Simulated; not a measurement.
The starting structures come from a database of crystals and need not be the phases stable at ambient conditions.

Tunnelling through a barrier is set by its complex band structure: the current falls as exp(−2κd) with the smallest κ.

Here is the system:

```yaml
crystal:
  lattice:
    - [4.05962, 0.00000, 0.00000]
    - [0.00000, 4.05493, 0.00000]
    - [0.00000, 2.02746, 5.67352]
  atoms:
    - { symbol: Sn, position: [0.25000, 0.87690, 0.24620] }
    - { symbol: Sn, position: [0.75000, 0.12310, 0.75380] }
    - { symbol: S, position: [0.25000, 0.64787, 0.70426] }
    - { symbol: S, position: [0.75000, 0.35213, 0.29574] }
```

Space group of this cell: Cmcm. The cell was relaxed by PBE-D3(BJ); by PBEsol its mean pressure is -0.8 GPa.

Transport runs along the normal of the first two printed cell vectors.

The gap is the functional's own, uncorrected, and κ follows it; spin-orbit coupling is left out. Mid-gap values are interpolated between the computed energies.

Q: State the band gap and the smallest decay constant κ at mid-gap according to PBEsol.

A: Gap 0.26 eV on an 8×8×8 mesh; κ = 0.048 1/Å at the middle of that gap, at the zone centre. The mesh misses the true valence top: a channel is still open 0.025 eV above the highest valence level on it, so the functional's true gap is somewhat smaller.
